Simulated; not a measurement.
Consider ZnS in the zinc blende structure (space group F-43m, No. 216).

```
CELL_PARAMETERS angstrom
      0.00000     2.72172     2.72172
      2.72172     0.00000     2.72172
      2.72172     2.72172     0.00000
ATOMIC_POSITIONS crystal
  Zn 0.00000 0.00000 0.00000
  S  0.25000 0.25000 0.25000
```

Cartesian axes are those of the cell as printed.

Method: plane-wave PAW DFT at the PBE level (unnamed code 420 eV), spin-orbit coupling left out.

Before the change:

- Pressure: 0.01 GPa
- Band gap: 2.02 eV

Now apply this change: the cell is compressed by 1.50 % along z with no lateral relaxation, atoms relaxed at fixed cell.

Problem. What happens to the pressure?

Solution. The pressure (mean of the normal stresses, compression positive) grows by 1.08 GPa (0.01 GPa → 1.09 GPa).

Problem. Predict the new band gap.

Solution. The band gap rises by 0.03 eV, from 2.02 eV to 2.05 eV.

The cells carry an imposed strain or load. Gaps are Kohn–Sham eigenvalue differences; semilocal functionals usually give less than the measured gap. Stability against distortions was not tested.
